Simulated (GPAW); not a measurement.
Input and output of a self-consistent single point for a sheet of ZrS₂ (3 atoms in the cell) (GPAW).

Method: PBE+U, GPAW PAW datasets PBE (gpaw-data 1.0.1) (plane waves; GPAW 25.7.0).

```
ZrS2
1.0
    3.62137     0.00000     0.00000
   -1.81068     3.13620     0.00000
    0.00000     0.00000    16.94733
Zr S
1 2
Direct
  0.00000   0.00000   0.50000
  0.33333   0.66667   0.58696
  0.66667   0.33333   0.41304
```

Reference input (self-consistent single point, DFT PBE, plane waves, GPAW PAW datasets PBE (gpaw-data 1.0.1)): mode = pw; ecut = 600 eV; xc = PBE; kpts = 6 6 1; mesh shift (steps) = 0 0 0; occupations.name = methfessel-paxton; occupations.width = 0.05 eV; occupations.order = 0; nbands = -9; convergence.density = 1e-05 e/electron; convergence.energy = 1e-05 eV/electron; symmetry.symmorphic = false. This run's input differs from it in these lines:

```diff
@@ -15,6 +15,7 @@
             xc='PBE',
+            setups={'Zr': ':d,2.0'},
             kpts={'size': (6, 6, 1), 'gamma': True},
             occupations={'name': 'methfessel-paxton', 'width': 0.05, 'order': 0},
-            nbands=-9,
-            convergence={'density': 1e-05, 'energy': 1e-05},
+            nbands=-6,
+            convergence={'density': 1e-05, 'energy': 1e-05, 'bands': -4},
             symmetry={'symmorphic': False, 'tolerance': 0.0005},
```

Output (repeated stretches shortened):

```
     iter     time        total  log10-change:
                         energy   eigst   dens
iter:   1 --:--:--   -19.666668   +0.71
iter:   2 --:--:--   -19.547736   -0.23  -1.04
iter:   3 --:--:--   -19.073554   -0.88  -1.07
iter:   4 --:--:--   -18.850052   -0.89  -1.21
iter:   5 --:--:--   -18.966103   -1.11  -1.40
   [... 3 lines left out ...]
iter:   9 --:--:--   -18.855534   -3.01  -2.42
iter:  10 --:--:--   -18.855455   -3.72  -2.76
iter:  11 --:--:--   -18.855132   -3.49  -2.79
iter:  12 --:--:--   -18.855236   -4.25  -3.23
iter:  13 --:--:--   -18.855135c  -4.08  -3.07
iter:  14 --:--:--   -18.855085c  -5.29  -3.30
iter:  15 --:--:--   -18.855082c  -5.61  -3.83
iter:  16 --:--:--   -18.855082c  -6.66  -4.23
iter:  17 --:--:--   -18.855082c  -7.17  -4.33
iter:  18 --:--:--   -18.855082c  -7.58c -4.35
iter:  19 --:--:--   -18.855082c  -7.42c -4.37
iter:  20 --:--:--   -18.855082c  -8.02c -4.36
iter:  21 --:--:--   -18.855082c  -6.98  -4.46
iter:  22 --:--:--   -18.855082c  -7.24  -4.45
iter:  23 --:--:--   -18.855082c  -8.57c -4.83
iter:  24 --:--:--   -18.855082c  -8.64c -5.05c
Converged after 24 iterations.

Dipole moment: (-0.000000, 0.000000, 0.000000) |e|*Ang

Energy contributions relative to reference atoms: (reference = -119608.811030)

Kinetic:        +20.031235
Potential:      -23.479616
External:        +0.000000
XC:             -15.893358
Entropy (-ST):   -0.000000
Local:           +0.486658
SIC:             +0.000000
--------------------------
Free energy:    -18.855082
Extrapolated:   -18.855082

Showing only first 2 kpts
 Kpt  Band  Eigenvalues  Occupancy
  0    10     -2.34443    2.00000
  0    11     -2.34443    2.00000
  0    12     -0.26104    0.00000
  0    13     -0.26087    0.00000

  1    10     -2.88112    2.00000
  1    11     -2.86572    2.00000
  1    12     -0.35728    0.00000
  1    13      0.48093    0.00000

Fermi level: -1.49569

Gap: 1.299 eV
Transition (v -> c):
   [... lines left out ...]
Direct gap: 2.083 eV
Transition at: (s=0, k=0, n=11, [0.00, 0.00, 0.00])
Energy (eV): -18.855082

Forces in eV/Ang:
  0 Zr    0.00000    0.00000    0.00000
  1 S     0.00000    0.00000    0.19450
  2 S     0.00000    0.00000   -0.19450

Stress tensor:
    -0.011043    -0.000000     0.000000
    -0.000000    -0.011043     0.000000
     0.000000     0.000000    -0.002770
Stress (GPa, Voigt): [-1.7692 -1.7692 -0.4437  0.      0.     -0.    ]
```

The run converged in 24 iterations. GPAW prints stress with tension positive. Against the reference run the largest force goes from 0.011 to 0.195 eV/Å.

The starting cell was generated: these elements placed on a structure prototype, without a prior relaxation; it need not be a known phase or ordering of this composition. Its lattice was rescaled in the plane by a random factor within 2.5 % of one. Spin polarisation is off. The U value (2 eV on Zr d) is a test value.

Cost on one core of a shared machine: roughly 30 s.
